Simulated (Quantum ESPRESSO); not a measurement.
Output of a Quantum ESPRESSO run (abridged):

```
     Message from routine setup:
     using ibrav=0 with symmetry is DISCOURAGED, use correct ibrav instead
     G-vector sticks info
     --------------------
     sticks:   dense  smooth     PW     G-vecs:    dense   smooth      PW
     Sum        6081    4867   1325               220159   157355   22393

     bravais-lattice index     =            0
     lattice parameter (alat)  =      19.9160  a.u.
     unit-cell volume          =    4606.5060 (a.u.)^3
     number of atoms/cell      =           16
     number of atomic types    =            2
     number of electrons       =       184.00
     number of Kohn-Sham states=          110
     kinetic-energy cutoff     =      40.0000  Ry
     charge density cutoff     =     200.0000  Ry
     scf convergence threshold =      1.0E-11
     mixing beta               =       0.7000
     number of iterations used =            8  plain     mixing
     Exchange-correlation= SLA  PW   PSX  PSC
                           (   1   4  10   8   0   0   0)

     crystal axes: (cart. coord. in units of alat)
               a(1) = (  -0.427931   0.427931   0.796084 )
               a(2) = (   0.427931  -0.427931   0.796084 )
               a(3) = (   0.427931   0.427931  -0.796084 )

     reciprocal axes: (cart. coord. in units 2 pi/alat)
               b(1) = (  0.000000  1.168413  0.628074 )
               b(2) = (  1.168413  0.000000  0.628074 )
               b(3) = (  1.168413  1.168413  0.000000 )

     ./ba_pbesol_v1.uspp.F.UPF
     Pseudo is Ultrasoft + core correction, Zval = 10.0
     Using radial grid of  907 points,  7 beta functions with:
     Q(r) pseudized with  6 coefficients,  rinner =    1.700   1.700   1.700
                                                       1.700   1.700   1.700
                                                       1.700

     ./sn_pbesol_v1.4.uspp.F.UPF
     Pseudo is Ultrasoft + core correction, Zval = 14.0
   [... lines left out ...]
        13        Sn     tau(  13) = (   0.5278956   0.0999647   0.0000000  )
        14        Sn     tau(  14) = (   0.3279663   0.0999647   0.7960843  )
        15        Sn     tau(  15) = (   0.0000000   0.0000000   0.3980422  )
        16        Sn     tau(  16) = (   0.0000000   0.0000000   1.1941265  )

     number of k points=     6  Marzari-Vanderbilt smearing, width (Ry)=  0.0073
                       cart. coord. in units 2pi/alat
        k(    1) = (   0.0000000   0.0000000   0.0000000), wk =   0.0740741
        k(    2) = (   0.3894710   0.3894710   0.0000000), wk =   0.2962963
        k(    3) = (   0.3894710   0.0000000   0.2093581), wk =   0.5925926
        k(    4) = (   0.7789419   0.3894710   0.2093581), wk =   0.5925926
        k(    5) = (  -0.0000000  -0.0000000   0.4187161), wk =   0.1481481
        k(    6) = (  -0.0000000   0.7789419  -0.0000000), wk =   0.2962963

     Dense  grid:   220159 G-vectors     FFT dimensions: (  90,  90,  90)

     Smooth grid:   157355 G-vectors     FFT dimensions: (  90,  90,  81)

     Initial potential from superposition of free atoms

     starting charge     177.8616, renormalised to     184.0000

     negative rho (up, down):  9.974E-01 0.000E+00
     Self-consistent Calculation

     iteration #  1     ecut=    40.00 Ry     beta= 0.70
     Davidson diagonalization with overlap
     ethr =  1.00E-02,  avg # of iterations =  2.0
     Minimization algorithm failed to find Fermi energy: reverting to bisection
     Possible cause: smearing is larger than the electronic band-gap.

     negative rho (up, down):  9.046E-01 0.000E+00

     total energy              =   -1655.07289534 Ry
     estimated scf accuracy    <       2.48401834 Ry

     iteration #  2     ecut=    40.00 Ry     beta= 0.70
     Davidson diagonalization with overlap
     ethr =  1.35E-03,  avg # of iterations =  3.3

     negative rho (up, down):  8.974E-01 0.000E+00

     total energy              =   -1654.45975427 Ry
     estimated scf accuracy    <       5.14117948 Ry

     iteration #  3     ecut=    40.00 Ry     beta= 0.70
     Davidson diagonalization with overlap
     ethr =  1.35E-03,  avg # of iterations =  3.3

     negative rho (up, down):  8.896E-01 0.000E+00

     total energy              =   -1655.42806023 Ry
     estimated scf accuracy    <       3.79489527 Ry

   [... 12 blocks of this kind left out ...]

     iteration # 16     ecut=    40.00 Ry     beta= 0.70
     Davidson diagonalization with overlap
     ethr =  2.31E-13,  avg # of iterations =  2.3

     negative rho (up, down):  8.889E-01 0.000E+00

     total energy              =   -1655.91774409 Ry
     estimated scf accuracy    <          2.6E-11 Ry

     iteration # 17     ecut=    40.00 Ry     beta= 0.70
     Davidson diagonalization with overlap
     ethr =  1.00E-13,  avg # of iterations =  3.7

     negative rho (up, down):  8.889E-01 0.000E+00
     End of self-consistent calculation

          k = 0.0000 0.0000 0.0000 ( 19639 PWs)   bands (ev):

   -20.5068 -20.4617 -20.4598 -20.4578 -20.4578 -20.4492 -20.4481 -20.4387
   -20.4367 -20.4367 -12.7906 -12.7897 -12.6958 -12.6958 -12.6947 -12.6934
   -12.6135 -12.6122 -12.6106 -12.6106 -12.5966 -12.5966 -12.5897 -12.5888
   -12.5869 -12.5862 -12.5825 -12.5825 -12.5677 -12.5677 -12.3510 -12.3507
   -12.3446 -12.3442 -12.3408 -12.3408 -12.3402 -12.3402 -12.3326 -12.3326
    -5.9717  -5.9714  -5.9553  -5.9553  -5.9458  -5.9433  -5.8357  -5.8257
    -5.8257  -5.8158  -5.7941  -5.7941  -5.7299  -5.6420  -5.6420  -5.6255
    -5.6254  -5.5626  -5.5555  -5.5555  -5.5433  -5.5433  -5.5398  -5.5162
    -5.4783  -5.4774  -5.4624  -5.4624  -5.4363  -5.4363   0.3589   0.5894
     1.7382   1.9167   2.3093   2.3093   5.7881   5.8246   5.9728   6.3999
     6.3999   6.4485   6.7250   6.7250   6.8227   7.2204   7.2204   7.2211
     7.3352   7.4581   7.4661   7.4661   7.5169   7.6867   8.3430   8.3430
     8.9242   8.9252   8.9312   9.0556   9.0556   9.1788   9.2212   9.4416
     9.4647   9.4647   9.6020   9.7251   9.8494   9.8494

          k = 0.3895 0.3895 0.0000 ( 19666 PWs)   bands (ev):

   -20.4927 -20.4707 -20.4703 -20.4662 -20.4579 -20.4484 -20.4477 -20.4370
   -20.4366 -20.4257 -12.7903 -12.7901 -12.6950 -12.6950 -12.6942 -12.6939
   -12.6139 -12.6136 -12.6107 -12.6107 -12.5967 -12.5966 -12.5901 -12.5899
   -12.5866 -12.5864 -12.5817 -12.5816 -12.5677 -12.5677 -12.3509 -12.3508
   -12.3444 -12.3443 -12.3408 -12.3407 -12.3403 -12.3401 -12.3327 -12.3326
    -6.0062  -5.9869  -5.9166  -5.9140  -5.8921  -5.8812  -5.8785  -5.8392
    -5.8273  -5.8257  -5.8013  -5.7569  -5.7211  -5.7113  -5.6655  -5.6335
    -5.6068  -5.5987  -5.5777  -5.5661  -5.5500  -5.5413  -5.5107  -5.5014
    -5.4891  -5.4736  -5.4714  -5.4616  -5.4490  -5.4286   0.5640   0.6409
     1.7678   1.8473   2.1112   2.1135   5.8432   5.8578   5.9978   6.0048
     6.1498   6.6575   6.8873   6.9130   6.9848   7.1266   7.1670   7.1852
     7.3818   7.5295   7.6806   7.8278   7.8586   8.1114   8.2105   8.4395
   [... lines left out ...]
     the Fermi energy is     7.7933 ev
!    total energy              =   -1655.91774409 Ry
   [... lines left out ...]
     atom    5 type  1   force =    -0.01010228   -0.01010228   -0.00715038
     atom    6 type  1   force =     0.01010228   -0.01010228   -0.00715038
     atom    7 type  1   force =     0.01010228   -0.01010228    0.00715038
     atom    8 type  1   force =    -0.01010228   -0.01010228    0.00715038
     atom    9 type  1   force =    -0.01010228    0.01010228    0.00715038
     atom   10 type  1   force =     0.01010228    0.01010228    0.00715038
     atom   11 type  2   force =    -0.00023031   -0.00023031    0.00000000
     atom   12 type  2   force =     0.00023031   -0.00023031    0.00000000
     atom   13 type  2   force =     0.00023031    0.00023031    0.00000000
     atom   14 type  2   force =    -0.00023031    0.00023031   -0.00000000
     atom   15 type  2   force =     0.00000000    0.00000000    0.00000000
     atom   16 type  2   force =     0.00000000    0.00000000    0.00000000

     Total force =     0.045192     Total SCF correction =     0.000004

     negative rho (up, down):  8.889E-01 0.000E+00
          total   stress  (Ry/bohr**3)                   (kbar)     P=       -8.37
  -0.00006735   0.00000000   0.00000000           -9.91        0.00        0.00
   0.00000000  -0.00006735   0.00000000            0.00       -9.91        0.00
   0.00000000  -0.00000000  -0.00003603            0.00       -0.00       -5.30

   JOB DONE.
```

**Question.** Write an input that gives this output.

**Answer.** Other spellings and defaults could give the same log, and not every line can be read from it. The input that was run (DFT, PBEsol, plane waves, GBRV 1.5 ultrasoft (PBESOL) pseudopotentials):

```fortran
&control
   calculation = 'scf',
   prefix = 'pwscf',
   outdir = './out',
   pseudo_dir = './',
   tprnfor = .true.,
   tstress = .true.,
/
&system
   ibrav = 0,
   nat = 16,
   ntyp = 2,
   ecutwfc = 40,
   ecutrho = 200,
   occupations = 'smearing',
   smearing = 'marzari-vanderbilt',
   degauss = 0.0073499,
/
&electrons
   conv_thr = 1.0e-11,
/
ATOMIC_SPECIES
Ba   137.3270  ba_pbesol_v1.uspp.F.UPF
Sn   118.7100  sn_pbesol_v1.4.uspp.F.UPF
CELL_PARAMETERS angstrom
  -4.5100000000     4.5100000000     8.3900000000
   4.5100000000    -4.5100000000     8.3900000000
   4.5100000000     4.5100000000    -8.3900000000
ATOMIC_POSITIONS crystal
Ba    0.0000000000    0.0000000000    0.0000000000
Ba    0.5000000000    0.5000000000    0.0000000000
Ba    0.8138000000    0.3138000000    0.8324000000
Ba    0.3138000000    0.4814000000    0.5000000000
Ba    0.4814000000    0.9814000000    0.1676000000
Ba    0.9814000000    0.8138000000    0.5000000000
Ba    0.6862000000    0.5186000000    0.5000000000
Ba    0.1862000000    0.6862000000    0.1676000000
Ba    0.0186000000    0.1862000000    0.5000000000
Ba    0.5186000000    0.0186000000    0.8324000000
Sn    0.8832000000    0.3832000000    0.2664000000
Sn    0.3832000000    0.1168000000    0.5000000000
Sn    0.1168000000    0.6168000000    0.7336000000
Sn    0.6168000000    0.8832000000    0.5000000000
Sn    0.2500000000    0.2500000000    0.0000000000
Sn    0.7500000000    0.7500000000    0.0000000000
K_POINTS automatic
3 3 3  0 0 0
```

The starting cell comes from a database of published, mostly measured structures (it also holds non-ambient and calculated ones), without a prior relaxation at this level.
